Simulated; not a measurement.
Start from LiBr in the rock salt structure (space group Fm-3m, No. 225; a = 5.511 Å). Axes: x, y, z lie along the cube axes.

All numbers come from an electronic-structure code, PBE, PAW, cutoff 420 eV, scalar-relativistic without spin-orbit coupling.

Base values:

```
Property    Value
--------  -------
Band gap  4.91 eV
```

Modification: a free-standing slab of 4 layers (8 atoms, 2 a layer) is cut normal to the z axis, with 15 Å of vacuum and the in-plane cell held at bulk.

### Question
What happens to the band gap?

### Answer
The band gap shrinks by 0.05 eV to 4.86 eV.

### Question
How does this affect the gap character?

### Answer
The gap character is indirect, Γ–X (57 % along) → Γ.

Whether these cells are dynamically stable was not tested. k-point labels follow each cell's own Brillouin zone.
